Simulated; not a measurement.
**Response to strain in KBr**

Start from KBr in the rock salt structure (space group Fm-3m, No. 225; a = 6.549 Å).

Strains are applied to the cell and any free atomic positions relax.

Computed with PBEsol (PAW, spin-orbit coupling left out).

Candidates:
(a) isotropic strain +0.50 %
(b) isotropic strain +3.00 %
(c) isotropic strain +1.00 %
(d) isotropic strain −1.50 %

Notes on the quantities. energy relative to the base: free energy F.

**Question.** Order them by energy relative to the base, highest first.

**Answer.** (b) isotropic strain +3.00 % (+12 meV/atom), (d) isotropic strain −1.50 % (+3.7 meV/atom), (c) isotropic strain +1.00 % (+1.4 meV/atom), (a) isotropic strain +0.50 % (+0.3 meV/atom)

Whether these cells are dynamically stable was not tested.
